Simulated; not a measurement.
A 72-atom cell of (Al,Ga)N started in the wurtzite structure, site fractions Al 0.722, Ga 0.278, short-range order +0.01 in the first shell of the mixed sites (0 is random, a negative value favours unlike neighbours), space group P1 at the end. The mixed sublattice has 36 sites.

The mixing enthalpy is taken against the end members in the wurtzite type, relaxed in the same cell and mesh.

The numbers are results of PBE (plane waves to 420 eV, PAW), not measurements. Scalar-relativistic, without spin–orbit coupling; PBE gaps are too small against experiment. Its k-point mesh 2×2×2, Fermi–Dirac width 0.01 eV.

```
cell        energy at zero smearing (eV)  PBE gap (eV)
----------  ----------------------------  ------------
AlN                           -33273.116         4.033
GaN                          -150044.991         1.712
Al13Ga5N18                    -65709.409         3.277
```

### Question
Work out the mixing enthalpy per mixed site and the interaction parameter Ω of a regular solution, and the gap bowing b.

### Answer
With x = 10/36 of the second end member, ΔH = [-65709.409 − 26/36 × (-33273.116) − 10/36 × (-150044.991)] / 36 = 9 meV against the separate end members. Ω = ΔH / x(1 − x) = 47 meV, which puts the top of the miscibility gap of this model at Ω / 2k = 270 K. b = [0.722 × 4.033 + 0.278 × 1.712 − 3.277] / x(1 − x) = 0.6 eV, from this one cell.
